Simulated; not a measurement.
Starting structure for the (100) surface of alpha tin, 3x1 monohydride and dihydride rows (bottom of the slab: dihydride, held).

```xyz
34
Lattice="14.1215 0.0000 0.0000 0.0000 4.7072 0.0000 0.0000 0.0000 30.5000" Properties=species:S:1:pos:R:3 pbc="T T T"
Sn     2.3536     0.0000     9.2492
Sn     7.0608     0.0000     9.2492
Sn    11.7679     0.0000     9.2492
Sn     2.3536     2.3536    10.9135
Sn     7.0608     2.3536    10.9135
Sn    11.7679     2.3536    10.9135
Sn     0.0000     2.3536    12.5777
Sn     4.7072     2.3536    12.5777
Sn     9.4144     2.3536    12.5777
Sn     0.0000     0.0000    14.2419
Sn     4.7072     0.0000    14.2419
Sn     9.4144     0.0000    14.2419
Sn     2.3536     0.0000    15.9062
Sn     7.0608     0.0000    15.9062
Sn    11.7679     0.0000    15.9062
Sn     2.3536     2.3536    17.5704
Sn     7.0608     2.3536    17.5704
Sn    11.7679     2.3536    17.5704
Sn     0.0000     2.3536    19.2347
Sn     4.7072     2.3536    19.2347
Sn     9.4144     2.3536    19.2347
Sn     0.9080     0.0000    20.7163
Sn     3.7992     0.0000    20.7163
Sn     9.4144     0.0000    20.8989
H      3.7057     0.0000     8.1225
H      1.0015     0.0000     8.1225
H      8.4128     0.0000     8.1225
H      5.7087     0.0000     8.1225
H     13.1200     0.0000     8.1225
H     10.4159     0.0000     8.1225
H      0.3266     0.0000    22.3775
H      4.3806     0.0000    22.3775
H     10.7664     0.0000    22.0256
H      8.0623     0.0000    22.0256
```

Method: PBE (plane waves to 420 eV, PAW).

Slab: 34 atoms, 14.3 Å thick at the start with caps and adatoms; k 2x6x1, smearing 0.025 eV, dipole-corrected; 12 atoms held, the rest relaxed; symmetry of the start imposed; no spin, no spin-orbit, no U. Held atoms (counted from 1): 1, 2, 3, 4, 5, 6, 25, 26, 27, 28, 29, 30.

**Question.** Which atoms move most when this structure relaxes, how far, and what energy is gained?

**Answer.** the energy falls by 0.16 eV. It is one candidate, not shown to be the stable structure of the face. Moves over a fifth of the largest (Å, atoms counted from 1):

```json
[
 {"atom": "Sn16", "Δx": "0.00", "Δy": "0.00", "Δz": "-0.24"},
 {"atom": "Sn13", "Δx": "0.00", "Δy": "0.00", "Δz": "-0.17"},
 {"atom": "Sn19", "Δx": "0.14", "Δy": "0.00", "Δz": "-0.09"},
 {"atom": "Sn20", "Δx": "-0.14", "Δy": "0.00", "Δz": "-0.09"},
 {"atom": "H33", "Δx": "0.04", "Δy": "0.00", "Δz": "-0.17"},
 {"atom": "H34", "Δx": "-0.04", "Δy": "0.00", "Δz": "-0.17"},
 {"atom": "H31", "Δx": "-0.03", "Δy": "0.00", "Δz": "-0.15"},
 {"atom": "H32", "Δx": "0.03", "Δy": "0.00", "Δz": "-0.15"},
 {"atom": "Sn22", "Δx": "-0.01", "Δy": "0.00", "Δz": "-0.12"},
 {"atom": "Sn23", "Δx": "0.01", "Δy": "0.00", "Δz": "-0.12"},
 {"atom": "Sn24", "Δx": "0.00", "Δy": "0.00", "Δz": "-0.08"},
 {"atom": "Sn10", "Δx": "-0.03", "Δy": "0.00", "Δz": "-0.06"},
 {"atom": "Sn11", "Δx": "0.03", "Δy": "0.00", "Δz": "-0.06"},
 {"atom": "Sn17", "Δx": "-0.04", "Δy": "0.00", "Δz": "0.03"},
 {"atom": "Sn18", "Δx": "0.04", "Δy": "0.00", "Δz": "0.03"}
]
```

Path of the relaxation:

```
step  E − E_final (eV)  largest force component (eV/Å)
----  ----------------  ------------------------------
1                0.156                           0.525
2                0.148                           0.695
3                0.030                           0.192
4                0.001                           0.081
5                0.000                           0.007
6                0.000                           0.007
```
